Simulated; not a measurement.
The starting structures come from a database of crystals and need not be the phases stable at ambient conditions.

 Where the default PAW files enter, the runs use the earlier of the program's two default sets.

Inside the gap of an insulator the Bloch states are evanescent, with a wavenumber k + iκ along the transport direction.

Consider the following.

```yaml
crystal:
  lattice:
    - [6.04203, 0.00000, 0.00000]
    - [-1.66589, 6.87304, 0.00000]
    - [-2.71026, -2.12544, 4.96981]
  atoms:
    - { symbol: Na, position: [0.44335, 0.74978, 0.55535] }
    - { symbol: Na, position: [0.55665, 0.25022, 0.44465] }
    - { symbol: Na, position: [0.80643, 0.74978, 0.19443] }
    - { symbol: Na, position: [0.19357, 0.25022, 0.80557] }
    - { symbol: Mo, position: [0.12494, 0.74988, 0.87494] }
    - { symbol: Mo, position: [0.87506, 0.25012, 0.12506] }
    - { symbol: O, position: [0.74420, 0.09486, 0.78481] }
    - { symbol: O, position: [0.25580, 0.90514, 0.21519] }
    - { symbol: O, position: [0.85066, 0.09486, 0.31005] }
    - { symbol: O, position: [0.14934, 0.90514, 0.68995] }
    - { symbol: O, position: [0.68978, 0.40498, 0.14923] }
    - { symbol: O, position: [0.31022, 0.59502, 0.85077] }
    - { symbol: O, position: [0.21520, 0.40498, 0.25575] }
    - { symbol: O, position: [0.78480, 0.59502, 0.74425] }
```

Space group of this cell: C2/c. The cell is taken as given.

Transport runs along the normal of the first two printed cell vectors.

No gap correction and no spin-orbit coupling; mid-gap values are interpolated between computed energies.

Task: Compute, with r2SCAN, the band gap and the smallest decay constant κ at mid-gap.

Result: Gap 4.56 eV on a 6×6×6 mesh; κ = 0.587 1/Å, at the zone centre.
